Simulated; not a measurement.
## InAs: response to strain

Consider InAs in the zinc blende structure (space group F-43m, No. 216; a = 6.186 Å).

Strains are applied to the cell and any free atomic positions relax.

Method: PBE (PAW, scalar-relativistic without spin-orbit coupling).

Candidates:
(a) isotropic strain +2.50 %
(b) isotropic strain −1.00 %
(c) isotropic strain −0.50 %
(d) isotropic strain −1.50 %

Notes on the quantities. energy relative to the base: free energy F.

Order them by energy relative to the base, lowest first.

(c) isotropic strain −0.50 % (+1.0 meV/atom), (b) isotropic strain −1.00 % (+4.2 meV/atom), (d) isotropic strain −1.50 % (+9.7 meV/atom), (a) isotropic strain +2.50 % (+23 meV/atom)

PBE wrongly closes the gap of InAs, which is really a semiconductor. The mesh was chosen for an insulator and is coarse for this gapless result. No phonon test of stability was made. The final runs are not spin-polarised.
